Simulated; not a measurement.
# OH on the 1x1 (111) surface of fcc Pd, one in a 2x2 cell, started at the site 'hollow Pd-Pd-Pd over Pd at depth 4.5 Å'

These are PBE (plane waves to 420 eV, PAW) values and carry that method's errors.

Model: 18-atom slab, 6.8 Å thick at the start under the adsorbate (thin: gaps and levels are the slab's own), 6x6x1 mesh, Fermi-Dirac 0.1 eV, dipole correction, 8 atoms held, the rest relaxed; no symmetry held; no spin, no spin-orbit, no U, no dispersion correction. At the end it is bonded to 3 Pd. In PBE this state lies 0.06 eV over the lowest of the starts that converged ('hollow Pd-Pd-Pd over Pd at depth 2.3 Å').

| Property | Result |
|---|---|
| adsorption energy against H2O(g) − ½ H2(g) | 0.71 eV |
| work function of the top face | 3.79 eV |
| change of the work function | -1.44 eV |
| change of the step from the bottom to the top vacuum level, against the clean slab | -1.41 eV |
| energy released by relaxation | 0.25 eV |
| height of the binding atom over the mean of the host atoms within 0.3 Å of the top one | 1.412 Å |
| nearest host atoms of the binding atom | Pd at 2.16 Å, Pd at 2.16 Å, Pd at 2.16 Å |
| largest move of a host atom | 0.09 Å |
| cost | about 29 core-minutes (a rough figure) |

A negative adsorption energy means that the adsorbate is more stable on the surface than in its reference.
